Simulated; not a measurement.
**A computed series for BN: response to strain**

The parent structure is BN in the wurtzite structure (space group P6_3mc, No. 186; a = 2.555 Å, c = 4.225 Å). Axes: x lies along a and z along c of the hexagonal cell.

Strains are applied to the cell and any free atomic positions relax.

All numbers come from PBE (PAW; 420 eV plane waves; no spin-orbit coupling).

Notes on the quantities. energy relative to the base: free energy F.

| uniaxial strain ε_xx (%) | energy relative to the base (meV/atom) |
|---|---|
| -3 | 16.5 |
| -2.4 | ? |
| -1.8 | 5.8 |
| -1.2 | 2.5 |
| -0.6 | 0.6 |
| 0 | 0.0 |

Task: Fit ΔE = Aε² + Bε³ (ε in %) to the rows shown and predict the withheld row.

Result: Least squares on the printed values gives A = 1.71 and B = -0.043 meV/atom (largest residual 0.0 meV/atom); this predicts 10.4 meV/atom, and the run gives 10.4 meV/atom, in agreement.

No phonon test of stability was made.
